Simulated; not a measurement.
This concerns the formation energy of CuCl (zinc blende, F-43m) from the elements. Reaction: Cu (fcc) + 1/2 Cl2 (gas) → CuCl (zinc blende). The sign is products less reactants. The value is per atom of the solid.

CuCl (zinc blende, F-43m), 2 atoms in the cell; spin state with PBE: run without spin, k-point mesh 12×12×12 on the run's own vectors.
```
CELL_PARAMETERS angstrom
      0.00000     2.71069     2.71069
      2.71069     0.00000     2.71069
      2.71069     2.71069     0.00000
ATOMIC_POSITIONS crystal
  Cu 0.00000 0.00000 0.00000
  Cl 0.25000 0.25000 0.25000
```

Cu (fcc, Fm-3m), 1 atom in the cell; spin state with PBE: run without spin, k-point mesh 28×28×28 on the run's own vectors. Conventional cell: a = b = c = 3.6288 Å, α = β = γ = 90.00°.

An isolated Cl2 molecule (singlet) in a box of 11 × 11 × 14 Å.

All numbers come from an electronic-structure code, plane waves with PAW, its PAW set soft_1, cutoff 420 eV. The structures are at rest with PBE; other levels are single points on them. HSE06 runs on coarser k-point meshes, mended by the PBE difference between the two meshes. Some cells are metallic or hold partly filled levels, where a hybrid on a coarse mesh is less sure. Neutral cells; Fermi-Dirac smearing of at most 0.10 eV in the solids, energies taken to zero width. The lattices are those relaxed with PBE, so at other levels the solids can be strained, which adds to the spread. A dispersion term (D3(BJ), or D4 for r2SCAN) was computed beside these levels and is taken off wherever the name lacks it. Space groups of crystals are read within 0.01 Å. No zero-point or thermal terms. The d electrons get no Hubbard U.

**Question.** Predict the value from PBE.

**Answer.** -0.41 eV/atom, for Cu (fcc) + 1/2 Cl2 (gas) → CuCl (zinc blende).

**Question.** List the value at the remaining levels and say how far they part.

**Answer.** 
| Functional | value (eV/atom) | less PBE |
|---|---|---|
| HSE06 | -0.65 | -0.24 |

The levels shown span 0.24 eV/atom, from HSE06 (-0.65) to PBE (-0.41).
